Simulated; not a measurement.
MgO₂H₂ (P-3m1, No. 164) was calculated with r²SCAN (PAW).

Numerical settings: plane-wave cutoff 560 eV, 12×12×8 k mesh (along the axes of the cell as run), Fermi–Dirac smearing 0.01 eV, scalar-relativistic PAW data made under PBE.

Cell (relaxed at this level):

```cif
data_H2MgO2
_chemical_formula_sum 'Mg1 H2 O2'
_space_group_name_H-M_alt 'P 1'
_space_group_IT_number 1
_cell_length_a 3.14437
_cell_length_b 3.14437
_cell_length_c 4.67808
_cell_angle_alpha 90.000
_cell_angle_beta 90.000
_cell_angle_gamma 120.000
loop_
_space_group_symop_operation_xyz
  'x, y, z'
loop_
_atom_site_label
_atom_site_type_symbol
_atom_site_fract_x
_atom_site_fract_y
_atom_site_fract_z
_atom_site_occupancy
Mg1 Mg 0.00000 0.00000 0.00000 1
H1 H 0.33333 0.66667 0.42680 1
H2 H 0.66667 0.33333 0.57320 1
O1 O 0.33333 0.66667 0.22161 1
O2 O 0.66667 0.33333 0.77839 1
```

Question: Give the computed bulk modulus, band gap and pressure derivative B′ of the bulk modulus.

Answer: 
bulk modulus: 46.4 GPa
band gap: 5.19 eV (direct)
pressure derivative B′ of the bulk modulus: 9.1

Note: the bulk modulus comes from volumes at which shape and atoms were relaxed.

Computed values are for the static lattice.

The result took around 3 core-minutes (rough).
